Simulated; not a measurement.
Start from SrO in the rock salt structure (space group Fm-3m, No. 225; a = 5.1949 Å). Axes: x, y, z lie along the cube axes.

All numbers come from DFT with PBE, PAW potentials and a 420 eV plane-wave cutoff, no spin-orbit coupling.

Before the change:

- Shortest interatomic distance = 2.597 Å
- Band gap = 3.33 eV
- Smallest direct gap = 3.42 eV
- Valence-band top at Γ = 0.00, 0.00, 0.00 eV

Perturbation: a pure shear with ε_xy = ε_yx = 0.0057; the atoms relax in the strained cell.

Q: Predict the new stress.

A: The stress (xx, yy, zz, yz, xz, xy; compression positive) comes out as (0.01, 0.01, 0.00, 0.00, 0.00, -0.62) GPa.

Q: What does the calculation give for the shortest interatomic distance after the change?

A: The shortest interatomic distance remains 2.597 Å.

Q: What does the calculation give for the band gap after the change?

A: The band gap drops by 0.014 eV (3.33 eV → 3.31 eV).

Q: What does the calculation give for the smallest direct gap after the change?

A: The smallest direct gap falls by 0.015 eV, from 3.42 eV to 3.41 eV.

Q: Predict the new valence-band top at Γ.

A: The valence-band top at Γ (three highest levels, from the VBM) becomes 0.00, -0.01, -0.03 eV (base: 0.00, 0.00, 0.00 eV).

Gaps are Kohn–Sham eigenvalue differences; semilocal functionals usually give less than the measured gap. No phonon test of stability was made.
